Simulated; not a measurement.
Band offsets of ZnO against MgO

Offsets in eV, ZnO less MgO, by the potential line-up in superlattices of n layers of MgO and m of ZnO; lattices are PBE's; HSE06 edges stand on the PBE line-up; where a layer carries a field, the mean of both interfaces. Materials are held in the type named, stable or not.

Methods: PBE (plane waves to 420 eV, PAW); HSE06 (plane waves to 420 eV, PAW). Geometries and values that name no level are of the first. No spin–orbit coupling; PBE gaps are too small against experiment. HSE06 ran on meshes of its own (7×7×5, 6×6×5, 7×5×7, 7×5×6); its edges and gaps are taken over the mesh and over extra points off it, mostly where PBE has its edges.

```csv
type and plane,in-plane lattice,n/m,interfaces,ΔEv PBE,ΔEc PBE,ΔEv HSE06,ΔEc HSE06
(1) rock salt (001),MgO +1 %,6/6,plain,+0.77,–,+0.71,–
(2) rock salt (001),MgO,6/6,plain,+0.79,–,+0.74,–
(3) rock salt (001),MgO,8/8,plain,+0.79,–,+0.74,–
(4) rock salt (001),ZnO -1 %,6/6,plain,+0.77,–,+0.71,–
(5) rock salt (001),ZnO -2 %,6/6,plain,+0.80,–,+0.74,–
(6) rock salt (001),ZnO -3 %,6/6,plain,+0.81,–,+0.75,–
(7) rock salt (001),ZnO +2 %,6/6,plain,+0.93,–,+0.87,–
(8) rock salt (001),ZnO +3 %,6/6,plain,(withheld),–,(withheld),–
(9) rock salt (001),ZnO,6/6,plain,+0.75,–,+0.68,–
(10) rock salt (110),MgO,7/7,plain,+0.82,–,+0.76,–
(11) rock salt (110),ZnO,7/7,plain,+0.66,–,+0.60,–
```

**Question.** What belongs in the gaps?

**Answer.** 
- (8) rock salt (001), ΔEv PBE: +1.01
- (8) rock salt (001), ΔEv HSE06: +0.94
